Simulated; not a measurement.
Take GaP in the zinc blende structure (space group F-43m, No. 216; a = 5.5060 Å) as the base.

The other end (x = 1) is GaAs in the zinc blende structure (space group F-43m, No. 216): 23.71 Å³/atom, gap 0.16 eV.

Method: PBE (PAW; 420 eV plane waves; spin-orbit coupling left out).

Before the change:

```
Item                             Value
-----------------------------  -------
Band gap                       1.58 eV
Shortest interatomic distance  2.384 Å
```

Perturbation: a fraction x = 0.5 of the P sites is given to As, ordered in a cell of 8 atoms (starting symmetry I-42d) and fully relaxed.

Starting cell:

```
CELL_PARAMETERS angstrom
      0.00000    -5.62829     0.00000
      0.00000     0.00000    -5.62829
      5.62829     2.81415     2.81415
ATOMIC_POSITIONS crystal
  P  0.62500 0.62500 0.75000
  As 0.12500 0.12500 0.75000
  P  0.37500 0.87500 0.25000
  As 0.87500 0.37500 0.25000
  Ga 0.00000 0.00000 0.00000
  Ga 0.50000 0.50000 0.00000
  Ga 0.75000 0.25000 0.50000
  Ga 0.25000 0.75000 0.50000
```

### Question
What does the calculation give for the band gap and shortest interatomic distance after the change?

### Answer
The band gap shrinks by 0.73 eV to 0.85 eV; the shortest interatomic distance rises by 0.009 Å to 2.393 Å.

These are small ordered cells, not random alloys; other orderings at the same x differ. Whether these cells are dynamically stable was not tested. The zero or small gap of GaAs can change with the level of theory.
